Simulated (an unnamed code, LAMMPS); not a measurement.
**Ge well of 9 atomic layers along [001] in random Si0.2Ge0.8, interfaces sharp**

Cell 17.11 × 17.11 × 51.50 Å, Si104Ge544, 648 atoms. Prepared with Tersoff's 1989 multicomponent potential (SiCGe.tersoff) (LAMMPS): minimisation of the atomic positions in a fixed cell, which is stretched for this potential (pressure -3.4 GPa).

That structure was relaxed on in the same fixed cell with PBE, support functions at accuracy medium on the grid of 370 eV run with the unnamed code. Basis: localised support functions (accuracy medium) on a full density matrix. k-points: zone centre alone; occupations: Fermi-Dirac, 0.010 eV; spin polarisation not allowed. Spin-orbit coupling is left out.

Question: What does DFT change in the classical structure?

Answer: The energy falls by 0.4 meV an atom over 3 steps; atoms move by 0.021 Å root mean square, 0.05 Å at most.
```json
[
 {"quantity": "4-fold atoms (%)", "classical minimum": "100.0", "after DFT steps": "100.0"},
 {"quantity": "spread of bond angles (°)", "classical minimum": "0.7", "after DFT steps": "1.0"}
]
```
